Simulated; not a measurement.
System: SnO2 (model structure, started from the polar ZrO2 type, Pbcn, No. 60, 12 atoms in the cell). Method: LDA (PAW).

Run with plane-wave cutoff 520 eV, 6×8×8 k mesh (along the axes of the cell as run), Fermi–Dirac smearing 0.01 eV, scalar-relativistic PAW data made under PBE.

Cell (relaxed at this level):

```yaml
crystal:
  lattice:
    - [5.69504, 0.00000, 0.00000]
    - [0.00000, 4.70366, 0.00000]
    - [0.00000, 0.00000, 5.20430]
  atoms:
    - { symbol: Sn, position: [0.08269, 0.25000, 0.28534] }
    - { symbol: Sn, position: [0.91731, 0.75000, 0.78534] }
    - { symbol: Sn, position: [0.58269, 0.75000, 0.28534] }
    - { symbol: Sn, position: [0.41731, 0.25000, 0.78534] }
    - { symbol: O, position: [0.35492, 0.01901, 0.11300] }
    - { symbol: O, position: [0.64508, 0.98099, 0.61300] }
    - { symbol: O, position: [0.85492, 0.98099, 0.11300] }
    - { symbol: O, position: [0.14508, 0.01901, 0.61300] }
    - { symbol: O, position: [0.14507, 0.48097, 0.95766] }
    - { symbol: O, position: [0.85493, 0.51903, 0.45766] }
    - { symbol: O, position: [0.64507, 0.51903, 0.95766] }
    - { symbol: O, position: [0.35493, 0.48097, 0.45766] }
```

Question: What does this level give for the band gap?

Answer: 
- band gap: 1.50 eV (on the SCF k mesh)

Note: the relaxation could raise the start's symmetry but not lower it, so the cell can be a saddle point.

Spin–orbit coupling is not included.

Computed values are for the static lattice.

It cost about 16 core-minutes (a rough figure) of CPU time.

A model structure was made by putting elements into a prototype or built by hand; it is no filed structure, need not be a known phase, and can be a saddle point held by its symmetry.
